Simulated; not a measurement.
```yaml
crystal:
  lattice:
    - [4.06308, 0.00000, 0.00000]
    - [-2.03154, 3.51873, 0.00000]
    - [0.00000, 0.00000, 28.22135]
  atoms:
    - { symbol: Al, position: [0.00000, 0.00000, 0.99860] }
    - { symbol: P, position: [0.00000, 0.00000, 0.08326] }
    - { symbol: Al, position: [0.33333, 0.66667, 0.10906] }
    - { symbol: P, position: [0.33333, 0.66667, 0.19366] }
    - { symbol: Al, position: [0.66667, 0.33333, 0.21936] }
    - { symbol: P, position: [0.66667, 0.33333, 0.30395] }
    - { symbol: Al, position: [0.00000, 0.00000, 0.32966] }
    - { symbol: P, position: [0.00000, 0.00000, 0.41425] }
    - { symbol: Al, position: [0.33333, 0.66667, 0.43998] }
    - { symbol: P, position: [0.33333, 0.66667, 0.52458] }
    - { symbol: Al, position: [0.66667, 0.33333, 0.55034] }
    - { symbol: P, position: [0.66667, 0.33333, 0.63494] }
    - { symbol: Al, position: [0.00000, 0.00000, 0.66070] }
    - { symbol: P, position: [0.00000, 0.00000, 0.74531] }
    - { symbol: Al, position: [0.33333, 0.66667, 0.77082] }
    - { symbol: P, position: [0.33333, 0.66667, 0.85521] }
    - { symbol: Ga, position: [0.66667, 0.33333, 0.88150] }
    - { symbol: As, position: [0.66667, 0.33333, 0.96960] }
```

All values below come from PBE (plane waves to 420 eV, PAW). Scalar-relativistic, without spin–orbit coupling; PBE gaps are too small against experiment. Its k-point mesh 9×9×1, Fermi–Dirac width 0.01 eV.

**Question.** This cell holds two materials in layers. Name them, and give its gap.

**Answer.** A (111) superlattice of 8 double layers of AlP and 1 of GaAs (both in the zinc blende type), in-plane lattice that of GaAs; the cell holds Al8P8Ga1As1.
```
Property                                                                               Result
----------------------------------------------------------------------  ---------------------
strain of bulk AlP held on this lattice, in plane and along the normal  +4.32 %, then -2.06 %
PBE gap of the superlattice over the mesh and listed points off it                    1.25 eV
```
